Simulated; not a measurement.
**Effect of biaxial strain +4.59 %, plane normal [001], relaxed out of plane on GaSe**

The reference is GaSe in the beta-GaS type structure (space group P6_3/mmc, No. 194; a = 3.7530 Å, c = 16.1176 Å; layered, stacked along the Cartesian z axis). Axes: x lies along a and z along c of the hexagonal cell.

Perturbation: tensile biaxial strain of 4.59 % in the plane normal to [001], as in epitaxy on a mismatched substrate; the out-of-plane cell vector and the atoms relax.

Method: r2SCAN+rVV10, PAW, cutoff 500 eV, without spin-orbit coupling, earlier PAW set. k-mesh 10×10×2 (Γ-centred); smearing 0.05 eV (Fermi–Dirac).

The volume per atom grows by 1.594 Å³, from 24.57 Å³ to 26.17 Å³ and the space group remains P6_3/mmc (No. 194). The shortest interatomic distance grows by 0.007 Å, from 2.432 Å to 2.439 Å and the pressure (mean of the normal stresses, compression positive) goes from zero to -3.16 GPa. The band gap drops by 1.04 eV (1.47 eV → 0.43 eV) and the gap character remains direct at Γ. The width of the top valence band is nearly the same (2.33 eV against 2.32 eV) and the electron mass changes from 0.15 mₑ along c, 0.14 mₑ across (at Γ) to 0.069 mₑ out of plane, 0.12 mₑ in plane (at Γ). The hole mass becomes 0.061 mₑ out of plane, 1.7 mₑ in plane (at Γ) (base: 0.12 mₑ along c, 1.8 mₑ across (at Γ)) and the valence-band top at Γ (three highest levels, from the VBM) goes from 0.00, -1.26, -1.26 eV to 0.00, -1.56, -1.79 eV. The valley order (the lowest conduction-band minima on the path, energy above the VBM, named in the base's zone) becomes Γ 0.43 eV; M (0, 1/2, 0) 1.11 eV; K (-1/3, -1/3, 0) 1.77 eV (base: Γ 1.47 eV; M (1/2, 0, 0) 1.49 eV; K (1/3, 1/3, 0) 1.70 eV) and the out-of-plane strain amounts to -2.65 %. The ratio −ε⊥/ε∥ amounts to 0.58 and the mean in-plane stress (compression positive) comes out as -4.7 GPa.

Cost of the whole job for the changed cell (relaxation, final SCF and bands): very roughly 5 core-minutes.

Masses are band curvatures over ±0.01 Å⁻¹ around the edge. Stability against distortions was not tested.
